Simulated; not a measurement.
Q: Name crystals whose band gap lies between 0.63 and 0.98 eV and whose hole conductivity mass lies between 0.31 and 0.49 mₑ, by PBEsol, rigid bands.

A: Many crystals can fit; among those computed here:
- CaZn₂P₂ (P-3m1): 0.72 eV, 0.36 mₑ
- Ca3PN (Pm-3m): 0.70 eV, 0.38 mₑ

Masses are for dilute carriers at 300 K, harmonic means over directions unless an axis is named. Spin-orbit coupling is left out.

Formula and space group known from diffraction (Crystallography Open Database), not checked to be the room-temperature form: Ca3PN (Pm-3m), CaZn2P2 (P-3m1).
